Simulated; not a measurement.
Start from GaSe in the beta-GaS type structure (space group P6_3/mmc, No. 194).

```
GaSe
1.0
    3.76901     0.00000     0.00000
   -1.88451     3.26406     0.00000
    0.00000     0.00000    15.95971
Ga Se
4 4
Direct
  0.33333   0.66667   0.17345
  0.66667   0.33333   0.67345
  0.66667   0.33333   0.82655
  0.33333   0.66667   0.32655
  0.33333   0.66667   0.59959
  0.66667   0.33333   0.09959
  0.66667   0.33333   0.40041
  0.33333   0.66667   0.90041
```

Computed with PBE-D3(BJ) (PAW; 420 eV plane waves; without spin-orbit coupling).

One change was made to it. Results:

The band gap drops by 0.06 eV, from 0.87 eV to 0.81 eV; the gap between layers comes out as 3.14 Å; the volume per atom shrinks by 0.10 Å³, from 24.54 Å³ to 24.45 Å³; the gap character (in this cell's own zone, which can be folded) is still direct at Γ.

Task: Which of these changes matches the shifts?
A. two layers a cell, second turned by 180° and shifted by (a₁−a₂)/3, start P6_3/mmc
B. two layers a cell, second turned by 180° and shifted by 2(a₁−a₂)/3, start P6_3/mmc
C. two layers a cell, second shifted by (a₁−a₂)/3, start P-6m2
D. two layers a cell, second turned by 180° and shifted by [0, 0], start P6_3/mmc
E. one layer a cell, next layer shifted by [0, 0], start P-6m2

Result: C, two layers a cell, second shifted by (a₁−a₂)/3, start P-6m2. For comparison, the band gap in the other runs: one layer a cell, next layer shifted by [0, 0], start P-6m2 gives 1.25 eV; two layers a cell, second turned by 180° and shifted by 2(a₁−a₂)/3, start P6_3/mmc gives 0.74 eV; two layers a cell, second turned by 180° and shifted by (a₁−a₂)/3, start P6_3/mmc gives 1.25 eV; two layers a cell, second turned by 180° and shifted by [0, 0], start P6_3/mmc gives 0.87 eV.

No symmetry-breaking start was tried, so stability is untested. k-point labels follow each cell's own Brillouin zone.
